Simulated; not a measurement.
Take MgTe in the wurtzite structure (space group P6_3mc, No. 186; a = 4.5609 Å, c = 7.4128 Å) as the base.

Computed with PBEsol, scalar-relativistic without spin-orbit coupling, earlier PAW set.

One change was made to it. Results:

```tsv
quantity	base	after
valence-band top at Γ (three highest levels, from the VBM)	0.00, -0.02, -0.02 eV	0.00, -1.30, -1.30 eV
shortest interatomic distance	2.787 Å	2.578 Å
density	3.78 g/cm³	5.27 g/cm³
```

Which of these changes matches the shifts?
(A) pressure 18 GPa
(B) pressure 4.2 GPa
(C) pressure 45 GPa
(D) pressure 1.8 GPa
(E) pressure −2 GPa

A, pressure 18 GPa. For comparison, the valence-band top at Γ in the other runs: pressure 1.8 GPa gives 0.00, -0.02, -0.02 eV; pressure 45 GPa gives 0.00, -1.71, -1.71 eV; pressure 4.2 GPa gives 0.00, -0.03, -0.03 eV; pressure −2 GPa gives 0.00, -0.01, -0.01 eV.

From pressure 18 GPa on, the axis ratios lie over 15 % from the base's, so the cell there is far from its starting form. With Te present, leaving out spin-orbit coupling can change the band edges. The levels and masses belong to the bands next to the band gap. Cell and atoms are relaxed under load. Stability against distortions was not tested. Tetrahedral semiconductors of this kind turn to denser phases somewhere between about 1 and 50 GPa; rock-salt and NiAs-type cells were not compared here, so compressed cells can lie past the real transition. Along this pressure series the structure jumps between pressure 9 GPa and pressure 18 GPa; cells beyond that are no longer wurtzite but a hexagonal form with flat Mg–Te layers and five neighbours per atom (P6_3/mmc, No. 194). The large splitting at Γ comes with this change of structure, not with a gradual strain of wurtzite.
